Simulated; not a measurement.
Base system: BN in the zinc blende structure (space group F-43m, No. 216; a = 3.625 Å). Axes: x, y, z lie along the cube axes.

All numbers come from PBE, no spin-orbit coupling.

Base values:

```
Property                            Result
---------------------  -------------------
Valence-band top at Γ  0.00, 0.00, 0.00 eV
```

Modification: biaxial strain −0.42 %, plane normal [111], relaxed out of plane (Cartesian); in-plane vectors clamped, the third vector and the atoms free.

Question: What happens to the out-of-plane strain?

Answer: The out-of-plane strain is +0.07 %.

Question: What does the calculation give for the valence-band top at Γ after the change?

Answer: The valence-band top at Γ (three highest levels, from the VBM) goes from 0.00, 0.00, 0.00 eV to 0.00, 0.00, -0.03 eV.

The levels and masses belong to the bands next to the band gap. No phonon test of stability was made.
